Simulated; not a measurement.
## Reaction energies with gases

Each row is products less reactants, as written. Values in eV.

Computed with an electronic-structure code (plane waves, PAW), the program's default PAW set, cutoff 420 eV, 500 eV for r2SCAN. The structures are at rest with PBE+D3(BJ); other levels are single points on them. Neutral cells; Fermi-Dirac smearing of at most 0.10 eV in the solids, energies taken to zero width. The lattices are those relaxed with PBE+D3(BJ), so at other levels the solids can be strained, which adds to the spread. A dispersion term (D3(BJ), or D4 for r2SCAN) was computed beside these levels and is taken off wherever the name lacks it. Nuclei at rest; no vibrational terms. No structure search was made; lower ones may exist. Spin-orbit coupling is left out. † marks rows with a model cell or a structure that isn't matched here to a measured phase.

| system | PBE | PBE+D3(BJ) | r2SCAN | r2SCAN+D4 | PBEsol |
|---|---|---|---|---|---|
| PbO2 (rutile) + 2 H2 (gas) → Pb (fcc) + 2 H2O (gas) | -2.64 | -2.44 | -2.11 | -1.97 | -2.65 |
| 2 PbO (P4/nmm) + O2 (gas) → 2 PbO2 (rutile) | -0.41 | -0.71 | -0.79 | -0.97 | -0.80 |
| 1/2 H2 (gas) + H2O (gas) → H3O (Ama2) † | 1.76 | 1.62 | 1.91 | 1.85 | 1.45 |
| 1/2 H2 (gas) + H2O (gas) → H3O (Pmn2₁) † | 1.83 | 1.73 | 2.04 | 1.99 | 1.57 |

What the rows show:
- PBE+D3(BJ) less PBE: mean -0.08, median -0.12, from -0.30 to 0.20 eV.
- r2SCAN less PBE: mean 0.13, median 0.18, from -0.38 to 0.53 eV.
- r2SCAN+D4 less PBE: mean 0.09, median 0.13, from -0.56 to 0.67 eV.
- PBEsol less PBE: mean -0.24, median -0.29, from -0.39 to -0.02 eV.

The four rows are a draw from the systems computed at all these levels, not a survey.

The program is an electronic-structure code.
